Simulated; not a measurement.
# C2H4 on the (0001) surface of wurtzite GaN (2x2 with 3 H on 4 top atoms; a constructed slab, bottom: 3 H on 4 bottom sites), one in a cell of 36 Å², started at the site 'hollow H'

Host crystal: wurtzite GaN, with a band gap (PBE, scalar-relativistic without spin-orbit coupling).

These are PBE with D3(BJ) dispersion (plane waves to 420 eV, PAW) values and carry that method's errors.

Set-up: 52 atoms, 13.8 Å thick at the start with caps and adatoms under the adsorbate (thin: gaps and levels are the slab's own); mesh 4x4x1; 0.01 eV smearing; dipole correction on; 23 atoms held, the rest relaxed; no symmetry held; no spin, no spin-orbit, no U. At the end the host atom nearest to carbon is a Ga, farther than a covalent Ga–C bond but in the range of a weak dative (π) bond. In D3-corrected PBE it is, or lies within 0.03 eV of, the lowest of the starts that converged.

```json
{
  "adsorption energy against C2H4(g)": "-0.71 eV",
  "gap_of_the_slab_on_its_k_mesh": "1.92 eV",
  "highest_filled_level_below_the_top_vacuum_level": "5.61 eV",
  "change_of_the_step_from_the_bottom_to_the_top_vacuum_level_against_the_clean_slab": "-1.29 eV",
  "energy_released_by_relaxation": "0.55 eV",
  "height of the binding atom over the mean of the host atoms within 0.3 Å of the top one (the H atoms on the surface Ga)": "0.671 Å",
  "nearest_host_atoms_of_the_binding_atom": "Ga at 2.53 Å, H at 2.91 Å, H at 3.13 Å",
  "largest_move_of_a_host_atom": "0.13 Å",
  "caution": "the clean host was not checked against rearrangement in a larger or rattled cell",
  "note": "in the relaxation the adsorbate left its starting site by 1.3 Å",
  "cost": "roughly 70 core-minutes"
}
```

A negative adsorption energy means that the adsorbate is more stable on the surface than in its reference.
